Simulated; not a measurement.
# TlBiS2: response to strain

Start from TlBiS2 (space group R-3m, No. 166; a = 4.1572 Å, c = 22.3342 Å (hexagonal axes)). Axes: x lies along a and z along c of the hexagonal cell.

Strains are applied to the cell and any free atomic positions relax.

Method: plane-wave PAW DFT at the PBE level (unnamed code 420 eV), scalar-relativistic without spin-orbit coupling.

| case | hole mass | electron mass | band gap |
|---|---|---|---|
| base | 0.25 mₑ along c, 0.23 mₑ across (at Γ) | 0.21 mₑ along c, 0.15 mₑ across (at Γ) | 0.50 eV |
| uniaxial strain ε_zz = +0.60 % | 0.27 mₑ along z, 0.24 mₑ across (at Γ) | 0.23 mₑ along z, 0.16 mₑ across (at Γ) | 0.54 eV |
| uniaxial strain ε_zz = +1.20 % | 0.29 mₑ along z, 0.25 mₑ across (at Γ) | 0.24 mₑ along z, 0.16 mₑ across (at Γ) | ? |
| uniaxial strain ε_zz = +1.80 % | 0.30 mₑ along z, 0.27 mₑ across (at Γ) | 0.26 mₑ along z, 0.16 mₑ across (at Γ) | 0.62 eV |
| uniaxial strain ε_zz = +2.40 % | ? | 0.27 mₑ along z, 0.16 mₑ across (at Γ) | 0.66 eV |
| uniaxial strain ε_zz = +3.00 % | 0.33 mₑ along z, 0.30 mₑ across (at Γ) | – | 0.69 eV |

Task: Fill in the withheld entries from the trend.

Result: 
- uniaxial strain ε_zz = +1.20 %, band gap: 0.58 eV
- uniaxial strain ε_zz = +2.40 %, hole mass: 0.31 mₑ along z, 0.28 mₑ across (at Γ)

With Bi and Tl present, leaving out spin-orbit coupling can change the band edges. Masses are band curvatures over ±0.01 Å⁻¹ around the edge. Whether these cells are dynamically stable was not tested.
